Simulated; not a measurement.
## Pulling apart fcc Au on a (110) plane

A periodic column of 9 atoms of fcc Au on a (110) plane, 13.2 Å high with a cross-section of 12.22 Å², is opened rigidly by δ between two planes (Au and Au) that lie 1.47 Å apart in the crystal; no atom relaxes. E is the energy per area over the closed crystal. It reaches 1.92 J/m² at δ = 3.5 Å and 1.937 J/m² at 7 Å, which is taken as W, the work of separation into unrelaxed faces. Rose's binding relation, made for metals, has E = W·[1 - (1 + t)·exp(-t)] with t = δ/λ, so each row gives a t, and t should be a line through zero in δ. At large t a small error in W moves t much: 1 % in W is about 0.05 at t = 3. The numbers are results of PBE (plane waves to 420 eV, PAW), not measurements. All rows share a 14×10×4 k mesh and Fermi-Dirac smearing of 0.1 eV (energies taken to zero smearing), without spin polarisation or spin-orbit coupling.

```
δ (Å)     t  E (J/m²)
-----  ----  --------
0.30   0.54     0.198
0.45   0.80     0.371
0.60   1.06     0.558
0.80   1.42     0.804
1.00   1.78     1.031
1.70      ?         ?
```

Question: Fit t against δ with a straight line, and predict the withheld value at δ = 1.70.

Answer: With u = δ - 0.63, the rows have u = -0.33000, -0.18000, -0.03000, 0.17000, 0.37000. Means: u 0, t 1.120. About the means, the sum of products is 0.54600 and the sum of squares of u is 0.30800; the slope is their ratio. Least squares gives t = 1.120 + 1.773·u. Residuals (row less fit): 0.005, -0.001, -0.007, -0.001, 0.004; standard error 0.006 (degrees of freedom: 3). The slope gives λ = 0.56 Å, and the line's value at δ = 0 is 0.00, where the relation has zero. The relation's largest opening stress is W/(e·λ) = 1.937/(2.718 × 0.56) × 10 = 13 GPa; the steepest step between computed openings has 12 GPa. At the withheld row, u = 1.07000, so t = 1.120 + 1.773 × 1.07000 = 3.017. The calculation gives 3.13, 0.113 above the prediction (4.4 % of the range of t in the table). The row lies outside the fitted rows, so this is an extrapolation.

 Openings of 0.15, 1.3, 2.2 and 2.8 Å were run too and aren't shown. Only series are tabulated where E rises all the way to W of 0.6 J/m² or more and the shown t lie near a line through zero, so the table doesn't show how often the relation holds.

In energy, the predicted t means E = 1.937 × [1 - (1 + 3.02)·exp(-3.02)] = 1.56 J/m², against 1.59 J/m² from the run.

Each row is one calculation, so residuals can be the form's limits or numerical noise.
